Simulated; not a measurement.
**CsCl-type TlI (high-temperature phase)**

Level of theory: Hartree–Fock (plane waves, PAW).

Numerical settings: plane-wave cutoff 460 eV, 6×6×6 k mesh, Fermi–Dirac smearing 0.01 eV, scalar-relativistic PAW data made under PBE.

Cell (measured lattice):

```cif
data_ITl
_chemical_formula_sum 'Tl1 I1'
_space_group_name_H-M_alt 'Pm-3m'
_space_group_IT_number 221
_space_group_name_Hall '-P 4 2 3'
_cell_length_a 4.20500
_cell_length_b 4.20500
_cell_length_c 4.20500
_cell_angle_alpha 90.000
_cell_angle_beta 90.000
_cell_angle_gamma 90.000
loop_
_atom_site_label
_atom_site_type_symbol
_atom_site_symmetry_multiplicity
_atom_site_Wyckoff_symbol
_atom_site_fract_x
_atom_site_fract_y
_atom_site_fract_z
_atom_site_occupancy
Tl1 Tl 1 a 0.00000 0.00000 0.00000 1
I1 I 1 b 0.50000 0.50000 0.50000 1
```

For CsCl-type TlI (high-temperature phase), the band gap is 6.97 eV and the smallest direct gap on the k points sampled is 7.51 eV. The Γ–Γ gap is 13.72 eV.

Note: cell and atoms aren't relaxed at this level (pressure 5.7 GPa).

Spin–orbit coupling is not included; with these elements it can move the gap by several tenths of an eV or more.

Computed values are for the static lattice.

The program is a code for electronic structure.
